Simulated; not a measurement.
The starting structures come from a database of crystals and need not be the phases stable at ambient conditions.

The decay constant κ of evanescent states in the gap governs leakage through a thin film.

Here is the system:

```yaml
crystal:
  lattice:
    - [4.60592, 0.00000, 0.00000]
    - [-2.30296, 3.98884, 0.00000]
    - [2.30296, 1.32961, 3.76072]
  atoms:
    - { symbol: Li, position: [0.50000, 0.75000, 0.75000] }
    - { symbol: Li, position: [0.50000, 0.25000, 0.25000] }
    - { symbol: Te, position: [0.00000, 0.00000, 0.00000] }
```

The cell is taken as given.

Transport runs along the normal of the first two printed cell vectors, the (111) plane of the conventional cell.

No gap correction and no spin-orbit coupling; mid-gap is the computed energy nearest the middle.

Problem. Compute, with r2SCAN, the band gap and the smallest decay constant κ at mid-gap.

Solution. Gap 2.94 eV on a 10×10×10 mesh; κ = 0.215 1/Å, at the zone centre.
